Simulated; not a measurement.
System: B2O3 (Cmc2₁, No. 36; start mp-717; the high-pressure phase B2O3-II). Method: G0W0@PBEsol (plane waves, hard PAW, contour deformation).

The cell is the one relaxed with PBEsol. Conventional cell: a = 7.8260 Å, b = 4.6242 Å, c = 4.1344 Å, α = 90.00°, β = 90.00°, γ = 90.00°.

The quasiparticle gap at Γ at a fixed k mesh 2×2×2:

```tsv
response cutoff	value (eV)
200 eV, 883 empty bands	11.742
250 eV, 1234 empty bands	11.797
300 eV, 1622 empty bands	11.830
400 eV, 2497 empty bands	11.862
```

Problem. Taking the value to converge with the response cutoff E as E^(−3/2), extrapolate from the last two rows.

Solution. With y = y∞ + c/w and weights w = 5196 and 8000 for the last two rows, y∞ = (w2 y2 − w1 y1)/(w2 − w1) = (8000 × 11.862 − 5196 × 11.830)/2804 = 11.921 eV, which lies 0.059 beyond the last row. Successive pairs of rows give 11.935, 11.935, 11.921. The limit also hangs on the law assumed, so its last digits aren't firm.

The other settings are not extrapolated, so this is the limit in one setting alone.

The smallest gap on this mesh is 11.65 eV at the 400 eV cutoff. It is indirect, with the conduction band edge at Γ and the valence band edge at the zone boundary along c.

A start named mp-… is a Materials Project structure.
